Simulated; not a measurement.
Step 1 of the relaxation of H on the N site in BN (P6_3mc), charge +2: positions (Å) and forces (eV/Å). Calculation: PBE, PAW (plane waves to 420 eV). 2×2×2 Γ-centred k-points, no spin polarisation. The relaxation began from host sites, with small random moves. Other starts of this defect can end lower.

```
128
Lattice="10.2183 0.0000 0.0000 -5.1092 8.8493 0.0000 0.0000 0.0000 8.4490" Properties=species:S:1:pos:R:3:forces:R:3 pbc="T T T"
B      0.0145     1.5329     2.1160    0.0198   -2.1068    5.6421
B      1.2341     0.7577     4.1873    1.3088   -0.5107    2.4231
H     -0.0323     1.4845     0.4792    0.1956   -0.0127    0.3120
N      1.2949     0.7306     2.6981   -0.9656    0.5380   -5.0613
B     -0.0036     1.4158     6.3262    0.0010    2.1882   -1.2244
B      1.2670     0.7502     8.3905    4.3674   -3.1014   -0.8961
N     -0.0018     1.4679     4.7588   -0.7973   -0.1738    0.2161
N      1.2176     0.7352     6.8601    0.9403    0.4070    1.2128
B     -1.2286     3.7064     2.1408   -1.8908   -0.4747   -0.5099
B     -0.0402     2.9195     4.2563    1.0317    0.4757    0.5773
N     -1.3297     3.7098     0.5104    2.9730   -2.5898    1.6923
N      0.0152     2.8989     2.6692    0.1409    2.0418   -2.4577
B     -1.3293     3.7160     6.3443    1.2885   -0.0188   -0.2216
B     -0.0144     2.9053     8.4106   -0.1625    5.8501   -0.5149
N     -1.2832     3.6938     4.7519   -0.0899   -0.4962    0.1037
N     -0.0238     2.9294     6.9169    0.6664   -0.3795   -0.9656
B     -2.5578     5.8949     2.1185   -0.0523   -0.1501   -0.1916
B     -1.2843     5.1597     4.2186    0.2905    0.5445    0.2610
N     -2.5552     5.8928     0.5348   -0.2414   -0.1783    0.2697
N     -1.2820     5.1571     2.6354    0.5128   -0.0705    0.3567
B     -2.5488     5.8943     6.3405   -0.1894    0.5453    0.0009
B     -1.2446     5.1160     8.4684   -0.3162    2.6158   -1.1815
N     -2.5595     5.9051     4.7585    0.2405   -0.4117   -0.2579
N     -1.2691     5.1635     6.8691   -0.1129   -0.2078    0.1170
B     -3.8413     8.0526     2.1121   -0.0274    1.1856    0.3998
B     -2.5576     7.3660     4.2245    0.3572    0.4783    0.3160
N     -3.8393     8.1141     0.4694   -0.9157    2.0747    2.7663
N     -2.5509     7.3750     2.6330   -0.4873   -0.4199    0.1158
B     -3.8803     8.0782     6.3467    1.5800    0.0945   -0.3171
B     -2.5835     7.3539     8.4966    2.2741    0.2648   -2.1543
N     -3.8294     8.1198     4.7570   -0.7386   -0.1311   -0.2308
N     -2.5577     7.3829     6.8650   -0.5974   -0.4023    0.4295
B      2.5610     1.5026     2.0586    0.8178   -0.8455    2.5918
B      3.8329     0.7435     4.2303   -0.0124   -0.4000   -0.1266
N      2.5843     1.4234     0.5204   -4.0728    2.4670    0.3015
N      3.8374     0.7390     2.6342   -0.4339    0.0453   -0.0927
B      2.5272     1.5187     6.3054    1.2970   -1.8078    0.2218
B      3.8142     0.7653     8.4983    2.0797   -2.4391   -2.4635
N      2.5576     1.4709     4.7609   -0.8002    0.4243   -0.6325
N      3.8262     0.7438     6.8686   -0.4719    0.0887    0.1748
B      1.2830     3.7439     2.0925    0.7783   -1.3833    1.2961
B      2.5635     2.9504     4.2249    0.2409   -0.2561    0.2873
N      1.2330     3.7173     0.5559    0.6929   -3.2554   -1.0214
N      2.6113     2.9488     2.6606   -2.0964    0.1555   -1.2791
B      1.2556     3.7326     6.3032    0.8105   -1.3050    1.0924
B      2.5616     2.9140     8.4006    0.5553    0.9805    0.9852
N      1.2740     3.6842     4.7612   -0.4598   -0.1429   -0.4349
N      2.5864     2.8994     6.8583   -1.5649    2.2609    0.2047
B      0.0012     5.9084     2.1105   -0.0050    0.1293   -0.0727
B      1.2861     5.1607     4.2227   -0.3163    0.1754    0.1697
N      0.0040     5.8918     0.5267    0.4144   -0.2137    0.2262
N      1.2793     5.1534     2.6404   -0.2573    0.5265    0.1502
B      0.0028     5.8917     6.3327   -0.2409    0.7095    0.0255
B      1.3356     5.1649     8.4342   -2.2573    0.7273   -0.1690
N      0.0086     5.8983     4.7511   -0.2439   -0.2279   -0.1447
N      1.2691     5.1633     6.8693    0.6389   -0.2483   -0.0932
B     -1.2716     8.1058     2.1080    0.1309    0.3484   -0.0001
B      0.0008     7.3777     4.2153   -0.1121    0.0327    0.4503
N     -1.2697     8.1071     0.5281   -0.7120    0.1360    0.5047
N     -0.0044     7.3794     2.6472    0.2143   -0.2866   -0.2280
B     -1.2856     8.1089     6.3342    0.1598    0.3254    0.3128
B      0.0052     7.3691     8.4533   -0.1083    0.1454   -0.4390
N     -1.2721     8.1134     4.7606   -0.3169   -0.1360   -0.4643
N     -0.0069     7.3692     6.8681    0.3551    0.0285   -0.0523
B      5.1006     1.4765     2.1138    0.3646    0.0327    0.2622
B      6.3803     0.7388     4.2301   -0.2822   -0.1252   -0.2783
N      5.1082     1.4709     0.5369   -0.1312    0.7299    0.3954
N      6.3875     0.7464     2.6411    0.4147    0.0367    0.0798
B      5.1113     1.4806     6.3294   -0.3436   -0.3626    0.2775
B      6.3895     0.7617     8.5030   -0.5790   -1.4018   -1.5513
N      5.1081     1.4667     4.7498    0.1085    0.4448    0.0832
N      6.3878     0.7339     6.8738    0.5691    0.9240    0.4006
B      3.8348     3.6812     2.1174    0.3677    0.4180   -0.0043
B      5.1156     2.9481     4.2176   -0.2425   -0.1551    0.0989
N      3.8282     3.6821     0.5353   -0.4148   -0.2770   -0.4961
N      5.1043     2.9552     2.6359    0.4879   -0.0784    0.1647
B      3.8408     3.6884     6.3364    0.3180   -0.1706   -0.1947
B      5.1026     2.9549     8.4516    0.4146   -0.1219   -0.1186
N      3.8368     3.6818     4.7587   -0.0356    0.3670   -0.0134
N      5.1152     2.9431     6.8648    0.1716    0.3981    0.1140
B      2.5481     5.8957     2.1164    0.4152    0.0683   -0.0309
B      3.8376     5.1671     4.2189   -0.2365   -0.1424    0.1727
N      2.5473     5.8945     0.5304    1.0698   -0.0182    0.1161
N      3.8229     5.1627     2.6406    0.2622   -0.0714   -0.0142
B      2.5578     5.8912     6.3356    0.1107    0.4463   -0.2240
B      3.8274     5.1551     8.4449    0.2875    0.0993    0.1228
N      2.5489     5.9051     4.7576    0.2702   -0.3224   -0.1454
N      3.8312     5.1658     6.8739   -0.0585   -0.3208   -0.2814
B      1.2845     8.1127     2.1168   -0.3703    0.1242   -0.1798
B      2.5467     7.3731     4.2278   -0.1297   -0.0907    0.2082
N      1.2861     8.1102     0.5294    0.4294    0.1707    0.2729
N      2.5512     7.3684     2.6354   -0.1598    0.4503    0.5432
B      1.2823     8.1190     6.3336   -0.2914   -0.2019    0.2152
B      2.6127     7.3598     8.4495   -2.5267    0.4718   -0.5156
N      1.2719     8.1190     4.7525    0.3387   -0.1299    0.0001
N      2.5600     7.3773     6.8591    0.7623    0.1686    0.6181
B      7.6920     1.5232     2.1332   -1.3346   -1.4716    0.0482
B      8.8936     0.7007     4.2239    1.2155    0.9981    1.2385
N      7.6601     1.5169     0.5716    2.4465    0.0884   -1.1991
N      8.9449     0.7789     2.6844    0.4428   -0.5186   -3.0498
B      7.6437     1.5298     6.3494   -0.0399   -0.7703   -0.4552
B      8.9243     0.7931     8.4334   -4.1866   -3.0792   -1.0506
N      7.6608     1.4728     4.7452   -0.0354    0.2740    0.6226
N      8.9730     0.7812     6.8400   -1.1087   -0.7436    2.5488
B      6.3785     3.6884     2.1155    0.2496   -0.1195   -0.2451
B      7.6693     2.9427     4.2239   -0.3751    0.0263   -0.3841
N      6.3916     3.6877     0.5362   -0.4137    0.3832   -0.3643
N      7.6849     2.9152     2.5970   -0.0315    2.5066    1.9072
B      6.3806     3.6929     6.3322   -0.1540    0.1951    0.0411
B      7.6820     3.0069     8.4485   -1.9266   -0.6971    0.0436
N      6.3870     3.6813     4.7467    0.2647   -0.0023    0.0212
N      7.6931     3.0007     6.8775   -1.5770   -1.1897   -0.1282
B      5.1097     5.8914     2.1152   -0.6223   -0.0043   -0.2148
B      6.3918     5.1569     4.2187   -0.0803    0.1575    0.2507
N      5.1003     5.8982     0.5279    0.3939    0.3933    0.2325
N      6.3865     5.1670     2.6487    0.0626   -0.1497   -0.1057
B      5.1154     5.9011     6.3297   -0.2295   -0.2044    0.3447
B      6.3820     5.1679     8.4429   -0.0875   -0.2483    0.1288
N      5.1137     5.9045     4.7475   -0.0622    0.0300    0.2256
N      6.3844     5.1658     6.8577   -0.0003    0.0011    0.1811
B      3.7935     8.1515     2.1350    0.3602   -0.9909    0.1576
B      5.1171     7.3710     4.2261   -0.2682    0.1293   -0.1901
N      3.8067     8.1256     0.5816    2.3828    2.1903   -1.2031
N      5.0581     7.3819     2.6106    1.4527   -0.0355    0.8424
B      3.8754     8.1227     6.3758   -1.3699   -0.7748   -0.8436
B      5.1467     7.4063     8.4826   -1.7828   -1.7698   -0.5710
N      3.8348     8.1094     4.7616    0.1032   -0.0572    0.0781
N      5.1108     7.3815     6.9252   -0.3566   -0.1338   -1.3136
```

The cell's energy here lies 5.99 eV above the relaxed end, reached after 20 steps.
